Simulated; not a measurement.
Nb2O5 (C2/c, No. 15, 14 atoms in the cell; start mp-604) was calculated with r²SCAN+SOC (PAW).

Settings: plane-wave cutoff 560 eV, 6×6×6 k mesh, Fermi–Dirac smearing 0.01 eV, PAW data made under PBE.

Cell (relaxed with PBEsol):

```cif
data_Nb8O20
_chemical_formula_sum 'Nb8 O20'
_space_group_name_H-M_alt 'C2/c'
_space_group_IT_number 15
_space_group_name_Hall '-C 2yc'
_cell_length_a 12.78765
_cell_length_b 4.88607
_cell_length_c 5.55135
_cell_angle_alpha 90.000
_cell_angle_beta 104.387
_cell_angle_gamma 90.000
loop_
_atom_site_label
_atom_site_type_symbol
_atom_site_symmetry_multiplicity
_atom_site_Wyckoff_symbol
_atom_site_fract_x
_atom_site_fract_y
_atom_site_fract_z
_atom_site_occupancy
Nb1 Nb 8 f 0.35939 0.25859 0.24562 1
O1 O 8 f 0.20565 0.07038 0.12801 1
O2 O 4 e 0.00000 0.10577 0.75000 1
O3 O 8 f 0.38932 0.05213 0.52371 1
```
(The calculation used a cell of 14 atoms; values per cell refer to that cell.)

Question: What does this level give for the band gap, smallest direct gap on the k points sampled and Γ–Γ gap?

Answer: 
- band gap = 3.05 eV (indirect)
- smallest direct gap on the k points sampled = 3.19 eV
- Γ–Γ gap = 3.60 eV

Note: cell and atoms aren't relaxed at this level (largest force component 0.14 eV/Å, pressure 1.5 GPa).

The computed numbers hold no vibrational or temperature effects.

The result took very roughly 14 core-minutes.

A start named mp-… is a Materials Project structure, which need not be a measured phase.
